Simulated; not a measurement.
WC, response to strain

The parent structure is WC (space group P-6m2, No. 187; a = 2.913 Å, c = 2.835 Å; relaxed with 0.1 eV smearing). Axes: x lies along a and z along c of the hexagonal cell.

Strains are applied to the cell with its other strains held at zero (a stays fixed), and any free atomic positions relax.

All numbers come from r2SCAN, PAW, 500 eV (spin-orbit coupling left out).

Candidates:
(a) uniaxial strain ε_zz = −3.00 %
(b) uniaxial strain ε_zz = −1.00 %
(c) uniaxial strain ε_zz = −2.50 %
(d) uniaxial strain ε_zz = −0.50 %
(e) uniaxial strain ε_zz = −1.50 %

Notes on the quantities. energy relative to the base: free energy F.

### Question
Estimate the energy of each relative to the base, in meV/atom, and list them highest first.

### Answer
(a) uniaxial strain ε_zz = −3.00 % (+31 meV/atom), (c) uniaxial strain ε_zz = −2.50 % (+21 meV/atom), (e) uniaxial strain ε_zz = −1.50 % (+7.5 meV/atom), (b) uniaxial strain ε_zz = −1.00 % (+3.3 meV/atom), (d) uniaxial strain ε_zz = −0.50 % (+0.8 meV/atom)

Stability against distortions was not tested. All final runs are without spin polarisation.
